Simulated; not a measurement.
A calculation on 1T (CdI2-type) PtTe2 returned lattice constant a 4.038 Å, lattice parameter c 5.366 Å, equilibrium volume per atom 25.26 Å³/atom.

For reference: lattice constant a 4.026 Å (measured, temperature not stated, not corrected to a static lattice; as tabulated in Pelayo et al. (2023), arXiv:2312.15371); lattice parameter c 5.221 Å (measured, temperature not stated, not corrected to a static lattice; as tabulated in Pelayo et al. (2023), arXiv:2312.15371).

Which level of theory produced these numbers?
A. PBE-D4
B. PBEsol
C. HSE06-D3(BJ)
D. HSE06

D, HSE06

The others give: PBEsol 4.044 Å, 5.140 Å, 24.26 Å³/atom; HSE06-D3(BJ) 4.002 Å, 4.984 Å, 23.04 Å³/atom; PBE-D4 4.054 Å, 5.092 Å, 24.15 Å³/atom.

Unless a cell is named, each level is at its own relaxed cell (HSE06 25.26, HSE06-D3(BJ) 23.04, PBE-D4 24.15, PBEsol 24.26 Å³/atom).

Caveats: exact exchange on metals is sensitive to the k mesh and can open a false gap (HSE06-D3(BJ), HSE06); the cell comes from a level without a dispersion term, which matters for the spacing of layers, chains or molecules (PBEsol, HSE06). The program's density-functional and Hartree–Fock values are scalar-relativistic unless marked +SOC, with PAW data made under PBE.
